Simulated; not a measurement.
Defect migration in bixbyite In2O3 with all lengths changed by +1 %: interstitial Cu, charge state +1. These are PBE, PAW (plane waves to 420 eV) values and carry that method's errors.

Cell of 80 host sites held at the strained lattice (strain from the relaxed PBE one, atoms relaxed); one k-point at (0.250, 0.250, 0.250); Fermi-Dirac width 0.01 eV, spin-restricted; finite-size errors left in. Energies are static. The charge state is imposed; whether it is stable for some Fermi level was not computed. Sites that were not tried may lie lower.

Barriers: single points on a 2×2×2 k-point mesh shifted by half a step at the bands' geometries.

A. a concerted move, in which Cu travels most; the atom moves 3.10 Å along (-0.07, -0.21, 0.20) of the unit cell; the moving atom starts with neighbours In at 2.43; O at 1.88, O at 1.91, O at 2.14 Å and ends with 6 In at 2.74; 6 O at 2.30 Å; saddle order not checked, on a symmetry element.
B. a direct jump of one Cu atom; the atom moves 1.94 Å along (0.13, 0.00, 0.13) of the unit cell; the moving atom starts with neighbours In at 2.43; O at 1.88, O at 1.91, O at 2.14 Å and ends with In at 2.43; O at 1.88, O at 1.91, O at 2.14 Å; saddle order not checked.

A band can be held on a symmetry element, so unchecked saddle points there may be too high.

### Question
Put the candidates in order of forward barrier, lowest first, for PBE, PAW.

### Answer
B (0.36 eV), A (0.52 eV)
